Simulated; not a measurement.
(AlN)8/(GaN)2 wurtzite (0001) superlattice on AlN

A (0001) superlattice of 8 layers of AlN and 2 of GaN (both in the wurtzite type), in-plane lattice that of AlN; the cell holds Al8N10Ga2.

Level of theory: PBE (plane waves to 420 eV, PAW). Scalar-relativistic, without spin–orbit coupling; PBE gaps are too small against experiment. Its k-point mesh 9×9×1, Fermi–Dirac width 0.01 eV.

| Item | Result |
|---|---|
| period | 25.40 Å |
| in-plane lattice vector | 3.130 Å |
| strain of bulk GaN held on this lattice, in plane and along the normal | -2.73 %, then +1.25 % |
| PBE gap of the superlattice over the mesh and listed points off it | 2.88 eV |

```yaml
crystal:
  lattice:
    - [3.13020, 0.00000, 0.00000]
    - [-1.56510, 2.71083, 0.00000]
    - [0.00000, 0.00000, 25.40472]
  atoms:
    - { symbol: Al, position: [0.33333, 0.66667, 0.99888] }
    - { symbol: N, position: [0.33333, 0.66667, 0.07414] }
    - { symbol: Al, position: [0.66667, 0.33333, 0.09778] }
    - { symbol: N, position: [0.66667, 0.33333, 0.17300] }
    - { symbol: Al, position: [0.33333, 0.66667, 0.19663] }
    - { symbol: N, position: [0.33333, 0.66667, 0.27185] }
    - { symbol: Al, position: [0.66667, 0.33333, 0.29548] }
    - { symbol: N, position: [0.66667, 0.33333, 0.37070] }
    - { symbol: Al, position: [0.33333, 0.66667, 0.39433] }
    - { symbol: N, position: [0.33333, 0.66667, 0.46955] }
    - { symbol: Al, position: [0.66667, 0.33333, 0.49318] }
    - { symbol: N, position: [0.66667, 0.33333, 0.56839] }
    - { symbol: Al, position: [0.33333, 0.66667, 0.59203] }
    - { symbol: N, position: [0.33333, 0.66667, 0.66725] }
    - { symbol: Al, position: [0.66667, 0.33333, 0.69080] }
    - { symbol: N, position: [0.66667, 0.33333, 0.76601] }
    - { symbol: Ga, position: [0.33333, 0.66667, 0.79292] }
    - { symbol: N, position: [0.33333, 0.66667, 0.87080] }
    - { symbol: Ga, position: [0.66667, 0.33333, 0.89742] }
    - { symbol: N, position: [0.66667, 0.33333, 0.97564] }
```
